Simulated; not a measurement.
Below is the final geometry of a cell with a dislocation dipole in AlN (wurtzite).

```xyz
192
Lattice="32.530 0.000 0.000 16.265 20.073 -1.565 0.000 0.000 3.130" Properties=species:S:1:pos:R:3 pbc="T T T"
Al    32.533     0.006     0.137
N      1.809     0.600     0.204
Al    34.337     2.510     0.193
N     32.529     3.102     0.134
Al     2.714     0.004     1.774
N      4.520     0.599     1.892
Al     4.518     2.512     1.874
N      2.713     3.106     1.763
Al     5.426    -0.002     0.337
N      7.229     0.601     0.484
Al     7.228     2.514     0.464
N      5.424     3.114     0.320
Al     8.138     0.003     2.063
N      9.942     0.604     2.165
Al     9.940     2.513     2.150
N      8.135     3.113     2.042
Al     5.418     5.028     0.324
N      7.222     5.625     0.519
Al     7.226     7.537     0.548
N     37.960     8.131     0.211
Al     8.132     5.025     2.091
N      9.939     5.612     2.218
Al     9.949     7.521     2.304
N      8.154     8.131     2.156
Al    10.850     0.010     0.610
N     12.656     0.603     0.656
Al    12.652     2.511     0.650
N     10.846     3.107     0.595
Al    13.559     0.007     2.227
N     15.365     0.601     2.216
Al    15.361     2.508     2.218
N     13.555     3.104     2.220
Al    10.844     5.014     0.653
N     12.648     5.610     0.715
Al    12.652     7.520     0.819
N     10.854     8.125     0.767
Al    13.551     5.012     2.274
N     15.354     5.607     2.274
Al    15.351     7.516     2.388
N     13.552     8.121     2.403
Al    10.842    10.032     0.979
N     12.636    10.639     1.043
Al    12.661    12.553    -1.835
N     10.876    13.159    -1.759
Al    13.539    10.032     2.587
N     15.333    10.636     2.603
Al    15.359    12.547    -0.276
N     13.567    13.154    -0.248
Al    16.268     0.006     0.651
N     18.074     0.600     0.583
Al    18.072     2.510     0.594
N     16.264     3.102     0.653
Al    18.979     0.004     2.143
N     20.785     0.599     2.025
Al    20.783     2.512     2.043
N     18.978     3.106     2.154
Al    16.257     5.010     0.697
N     18.060     5.606     0.635
Al    18.053     7.513     0.754
N     16.252     8.115     0.834
Al    18.970     5.017     2.181
N     20.771     5.627     2.050
Al    20.766     7.539     2.147
N     18.959     8.110     2.323
Al    16.233    10.026     1.010
N     18.020    10.635     0.976
Al    18.053    12.537    -1.805
N     16.265    13.153    -1.812
Al    18.930    10.020     2.496
N     20.691    10.660     2.338
Al    20.735    12.523    -0.123
N     18.966    13.158    -0.189
Al    16.268    15.064    -1.619
N     18.068    15.662    -1.524
Al    18.072    17.571    -1.434
N     16.269    18.171    -1.487
Al    18.977    15.067     0.036
N     20.777    15.647     0.229
Al    20.784    17.559     0.274
N     18.982    18.166     0.150
Al    21.691    -0.002     0.450
N     23.494     0.601     0.303
Al    23.493     2.514     0.323
N     21.689     3.114     0.468
Al    24.403     0.003     1.855
N     26.207     0.604     1.753
Al    26.205     2.513     1.767
N     24.400     3.113     1.875
Al    21.683     5.028     0.463
N     23.487     5.625     0.268
Al    23.491     7.537     0.240
N     21.696     8.131     0.576
Al    24.397     5.025     1.826
N     26.204     5.612     1.699
Al    26.214     7.521     1.613
N     24.419     8.131     1.761
Al    21.697    10.039     0.643
N     23.439    10.649    -0.055
Al    23.482    12.573    -0.751
N     21.754    13.149    -1.545
Al    24.413    10.030     1.523
N     26.195    10.645     1.356
Al    26.224    12.559     1.000
N     24.458    13.164     0.805
Al    21.707    15.055    -1.329
N     23.498    15.653    -0.962
Al    23.502    17.565    -1.062
N     21.697    18.157    -1.270
Al    24.433    15.062     0.645
N     26.227    15.676     0.769
Al    26.218    17.581     0.647
N     24.410    18.165     0.510
Al    27.115     0.010     0.177
N     28.920     0.603     0.131
Al    28.917     2.511     0.137
N     27.111     3.107     0.192
Al    29.824     0.007     1.691
N     31.629     0.601     1.702
Al    31.626     2.508     1.699
N     29.820     3.104     1.697
Al    27.109     5.014     0.134
N     28.913     5.610     0.072
Al    28.917     7.520    -0.031
N     27.118     8.125     0.020
Al    29.816     5.012     1.644
N     31.619     5.607     1.643
Al    31.616     7.516     1.530
N     29.817     8.121     1.515
Al    27.107    10.032    -0.192
N     28.900    10.639    -0.256
Al    28.926    12.553    -0.508
N     27.140    13.159    -0.584
Al    29.804    10.032     1.330
N     31.598    10.636     1.315
Al    31.623    12.547     1.064
N     29.832    13.154     1.035
Al    27.131    15.068    -0.766
N     28.931    15.669    -0.730
Al    28.925    17.578    -0.847
N     27.122    18.177    -0.918
Al    29.831    15.066     0.855
N     31.631    15.664     0.829
Al    31.630    17.574     0.721
N     29.828    18.173     0.712
Al    32.522     5.010     0.090
N     34.324     5.606     0.152
Al    34.317     7.513     0.034
N     32.517     8.115    -0.047
Al    35.235     5.017     1.736
N     37.036     5.627     1.867
Al    37.030     7.539     1.770
N     35.224     8.110     1.594
Al    32.498    10.026    -0.223
N     34.285    10.635    -0.188
Al    34.318    12.537    -0.538
N     32.530    13.153    -0.531
Al    35.195    10.020     1.421
N     36.956    10.660     1.579
Al    37.000    12.523     0.910
N     35.231    13.158     0.976
Al    32.533    15.064    -0.724
N     34.332    15.662    -0.819
Al    34.337    17.571    -0.909
N     32.534    18.171    -0.856
Al    35.242    15.067     0.751
N     37.041    15.647     0.558
Al    37.049    17.559     0.513
N     35.246    18.166     0.637
Al    37.961    10.039     0.144
N     39.704    10.649     0.842
Al    39.747    12.573    -1.592
N     38.019    13.149    -0.798
Al    40.678    10.030     2.394
N      9.930    10.645     2.561
Al    42.489    12.559    -0.213
N     40.723    13.164    -0.018
Al    37.971    15.055    -1.014
N     39.763    15.653    -1.381
Al    39.767    17.565    -1.281
N     37.962    18.157    -1.073
Al    40.698    15.062     0.143
N     42.492    15.676     0.018
Al    42.483    17.581     0.140
N     40.675    18.165     0.277
Al    43.396    15.068    -1.577
N     45.195    15.669    -1.613
Al    45.190    17.578    -1.496
N     43.387    18.177    -1.425
Al    13.566    15.066    -0.068
N     15.366    15.664    -0.041
Al    15.366    17.574     0.066
N     46.092    18.173     0.076
```

k-points: Γ-centred 1×1×7 mesh; occupations: Fermi-Dirac, 0.050 eV; spin polarisation not allowed. No spin-orbit coupling.

Task: What energy per length of line does PBE give over the perfect cell, and how are the core atoms bonded?

Result: 
energy over the perfect cell per length of line (core and elastic energy of this array): 1.500 eV/Å
number of neighbours within 2.272 Å: 4 for 192 atoms
mean Al-N distance (least to greatest): 1.911 Å (1.858 to 2.086)
Kohn-Sham gap of the cell on its k-mesh: 3.56 eV
weight of the highest filled level on the atoms near the cores: 0.73
weight of the lowest empty level on the atoms near the cores: 0.47
